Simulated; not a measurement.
Data:

End structure of the (100) surface of silicon, 2 pairs of surface atoms bonded, Ge on all atoms bonded under the surface atoms, H on every dangling bond (bottom of the slab: built like the top, H on every dangling bond, free):

```yaml
crystal:
  lattice:
    - [7.73575, 0.00000, 0.00000]
    - [0.00000, 7.73575, 0.00000]
    - [0.00000, 0.00000, 31.50000]
  atoms:
    - { symbol: Si, position: [0.00000, 0.09386, 0.30929] }
    - { symbol: Si, position: [0.00000, 0.40614, 0.30929] }
    - { symbol: Si, position: [0.50000, 0.09386, 0.30929] }
    - { symbol: Si, position: [0.50000, 0.40614, 0.30929] }
    - { symbol: Si, position: [0.25000, 0.48696, 0.34789] }
    - { symbol: Si, position: [0.25000, 0.01304, 0.34789] }
    - { symbol: Si, position: [0.75000, 0.48696, 0.34789] }
    - { symbol: Si, position: [0.75000, 0.01304, 0.34789] }
    - { symbol: Si, position: [0.25000, 0.25000, 0.39505] }
    - { symbol: Si, position: [0.25000, 0.75000, 0.38801] }
    - { symbol: Si, position: [0.75000, 0.25000, 0.39505] }
    - { symbol: Si, position: [0.75000, 0.75000, 0.38801] }
    - { symbol: Si, position: [0.50000, 0.75000, 0.43285] }
    - { symbol: Si, position: [0.50000, 0.25000, 0.43689] }
    - { symbol: Si, position: [0.00000, 0.75000, 0.43285] }
    - { symbol: Si, position: [0.00000, 0.25000, 0.43689] }
    - { symbol: Si, position: [0.50000, 0.50000, 0.47829] }
    - { symbol: Si, position: [0.50000, 0.00000, 0.47829] }
    - { symbol: Si, position: [0.00000, 0.50000, 0.47829] }
    - { symbol: Si, position: [0.00000, 0.00000, 0.47829] }
    - { symbol: Si, position: [0.75000, 0.00000, 0.52171] }
    - { symbol: Si, position: [0.75000, 0.50000, 0.52171] }
    - { symbol: Si, position: [0.25000, 0.00000, 0.52171] }
    - { symbol: Si, position: [0.25000, 0.50000, 0.52171] }
    - { symbol: Si, position: [0.75000, 0.75000, 0.56700] }
    - { symbol: Si, position: [0.75000, 0.25000, 0.56335] }
    - { symbol: Si, position: [0.25000, 0.75000, 0.56700] }
    - { symbol: Si, position: [0.25000, 0.25000, 0.56335] }
    - { symbol: Si, position: [0.00000, 0.25000, 0.60510] }
    - { symbol: Si, position: [0.00000, 0.75000, 0.61151] }
    - { symbol: Si, position: [0.50000, 0.25000, 0.60510] }
    - { symbol: Si, position: [0.50000, 0.75000, 0.61151] }
    - { symbol: Ge, position: [0.00000, 0.01108, 0.65382] }
    - { symbol: Ge, position: [0.00000, 0.48892, 0.65382] }
    - { symbol: Ge, position: [0.50000, 0.01108, 0.65382] }
    - { symbol: Ge, position: [0.50000, 0.48892, 0.65382] }
    - { symbol: Si, position: [0.25000, 0.40503, 0.69385] }
    - { symbol: Si, position: [0.25000, 0.09497, 0.69385] }
    - { symbol: Si, position: [0.75000, 0.40503, 0.69385] }
    - { symbol: Si, position: [0.75000, 0.09497, 0.69385] }
    - { symbol: H, position: [0.00000, 0.02474, 0.26468] }
    - { symbol: H, position: [0.00000, 0.47526, 0.26468] }
    - { symbol: H, position: [0.50000, 0.02474, 0.26468] }
    - { symbol: H, position: [0.50000, 0.47526, 0.26468] }
    - { symbol: H, position: [0.25000, 0.47713, 0.73816] }
    - { symbol: H, position: [0.25000, 0.02287, 0.73816] }
    - { symbol: H, position: [0.75000, 0.47713, 0.73816] }
    - { symbol: H, position: [0.75000, 0.02287, 0.73816] }
```

Set-up: 48 atoms, 15.2 Å thick at the start with caps and adatoms; mesh 4x4x1; 0.025 eV smearing; dipole correction on; 8 atoms held, the rest relaxed; start symmetry kept, larger cells not searched; no spin, no spin-orbit, no U. In PBE it is, or lies within 0.01 eV a 1x1 cell of, the lowest of the 2 structures of its composition computed so far; subsurface sites and larger cells were not tried.

Question: Give the gap of the slab on its k-mesh at the level PBE.

Answer: 0.95 eV

Question: What highest filled level below the top vacuum level does PBE give?

Answer: 4.81 eV
